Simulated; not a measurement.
Starting structure for H on the 1x1 (100) surface of cubic SrTiO3 (a phase of room or higher temperature, not the 0 K ground state) (cut with top plane 2 O + Ti), one in a 1x1 cell, started at the site 'top Ti'.

Host crystal: cubic SrTiO3, with a band gap (PBE, scalar-relativistic without spin-orbit coupling).

```
CELL_PARAMETERS angstrom
      3.93679     0.00000     0.00000
      0.00000     3.93679     0.00000
      0.00000     0.00000    27.00000
ATOMIC_POSITIONS crystal
  O  0.00000 0.50000 0.35501
  O  0.50000 0.00000 0.35501
  Ti 0.50000 0.50000 0.35833
  O  0.50000 0.50000 0.42677
  Sr 0.00000 0.00000 0.42244
  O  0.00000 0.50000 0.50000
  O  0.50000 0.00000 0.50000
  Ti 0.50000 0.50000 0.50000
  O  0.50000 0.50000 0.57323
  Sr 0.00000 0.00000 0.57756
  O  0.00000 0.50000 0.64499
  O  0.50000 0.00000 0.64499
  Ti 0.50000 0.50000 0.64167
  H  0.50000 0.50000 0.71388
```

Computed with PBE (plane waves to 420 eV, PAW).

Set-up: 14 atoms, 7.8 Å thick at the start under the adsorbate (thin: gaps and levels are the slab's own); mesh 6x6x1; 0.01 eV smearing; dipole correction on; 5 atoms held, the rest relaxed; symmetry of the start imposed; spin-polarised, no spin-orbit, no U, no dispersion correction. Held atoms (counted from 1): 1, 2, 3, 4, 5.

**Question.** Which atoms move most when this structure relaxes, how far, and what energy is gained?

**Answer.** the energy falls by 0.072 eV. The run ends with a moment of 1.0 μB a cell. At the end H is not chemically bonded: its nearest host atom, Ti, is 2.26 Å away, too far for a Ti–H bond, and H keeps the unpaired spin of a nearly free atom. It lies 2.20 eV above half an H2 molecule. The imposed symmetry keeps it over Ti, so it cannot move sideways to an O atom and form an O–H group. In PBE this state lies 0.10 eV over the lowest of the starts that converged ('hollow O-O-Ti'). Moves over a fifth of the largest (Å, atoms counted from 1):

```json
[
 {"atom": "H14", "Δx": "0.00", "Δy": "0.00", "Δz": "0.32"}
]
```

Path of the relaxation:

```tsv
step	E − E_final (eV)	largest force component (eV/Å)
1	0.072	0.586
2	0.007	0.119
3	0.002	0.061
4	0.001	0.132
5	0.000	0.035
6	0.000	0.021
```
